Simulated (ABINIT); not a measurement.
## Converging the plane-wave cutoff: MgO (I4mm, 2 atoms in the cell)

```
CELL_PARAMETERS angstrom
      0.00000     2.09869     2.09869
      2.09869     0.00000     2.09869
      2.09869     2.09869     0.00000
ATOMIC_POSITIONS crystal
  Mg 0.01191 0.01191 0.98809
  O  0.50000 0.50000 0.50000
```

Computed with PBE, PAW (JTH v2.0 PBE PAW) (plane waves; ABINIT).

Base settings: pseudos = [Mg.GGA_PBE-JTH.xml, O.GGA_PBE-JTH.xml]; ecut = 48 Ry; pawecutdg = 96 Ry; pawxcdev = 0; occopt = 3; tsmear = 0.02 eV; ngkpt = 4 4 4; nshiftk = 1; shiftk = 0 0 0; potentials = JTH v2.0 PBE PAW.

Moved along: pawecutdg.

The second cell is the first with its lattice scaled by 0.98.

The mesh stays at the base's, so the ladder's end is converged at best in this setting alone.

Only quantities that move along the ladder and can be compared are tabulated; the gap is left out on so coarse a mesh.

The count of work is k-points × plane waves × bands × iterations; it is no time. 

The starting cell has typed, rounded lattice constants, without a prior relaxation at this level. Its lattice was rescaled by up to half a per cent. One atom was moved a little off its site on purpose. In the base run, with a pressure of about 7 GPa the cell is away from its equilibrium volume at this level.

Steps (ecut): 16.4 Ry; 18.8 Ry; 22 Ry; 24 Ry; 26 Ry; 28 Ry; 32 Ry; 38 Ry; 42 Ry; 48 Ry; 52 Ry; 56 Ry; 64 Ry; 70 Ry; 82 Ry; 94 Ry; 112 Ry.

What is the coarsest ecut that holds the free energy within 2 meV/atom of the last step, with all finer ones?

70 Ry; the step before is off by 3.9 meV/atom.

What is the coarsest ecut that holds the forces within 0.02 eV/Å of the last step, with all finer ones?

24 Ry, at 0.094 of the last step's count of work; the step before is off by 0.022 eV/Å.

What is the coarsest ecut that holds the pressure within 0.5 GPa of the last step, with all finer ones?

64 Ry; the step before is off by 0.64 GPa.

```tsv
ecut	free energy less the last step's (meV/atom)	energy of the compressed cell less the first (meV/atom)	pressure (GPa)	largest difference of a force vector from the last step's (eV/Å)	count of work / last
16.4 Ry	5069.75	-71.29	-240.14	0.068	0.049
18.8 Ry	2737.13	-40.51	-142.86	0.028	0.065
22 Ry	1208.94	47.26	-70.89	0.022	0.081
24 Ry	686.29	42.99	-42.25	0.005	0.094
26 Ry	400.73	47.62	-24.70	0.009	0.11
28 Ry	245.22	32.50	-14.13	0.005	0.12
32 Ry	86.69	40.77	-1.36	0.000	0.14
38 Ry	24.95	43.62	5.92	0.002	0.19
42 Ry	19.97	43.62	6.96	0.000	0.24
48 Ry	17.86	43.61	6.77	0.000	0.30
52 Ry	14.42	43.59	6.49	0.001	0.32
56 Ry	10.23	43.48	6.41	0.001	0.35
64 Ry	3.91	43.58	6.68	0.000	0.54
70 Ry	1.68	43.52	6.92	0.000	0.49
82 Ry	0.88	43.47	7.07	0.000	0.63
94 Ry	0.54	43.49	7.04	0.000	0.71
112 Ry	0.00	43.47	7.05	0.000	1.0
```

The energy difference between the two cells stays within 1 meV/atom of the last step's from 38 Ry on, the total only from 82 Ry on: much of the error is common to both cells and cancels.

At the lowest cutoff the pressure lies 247 GPa under the last step's, the usual sign of Pulay stress in an incomplete plane-wave basis.
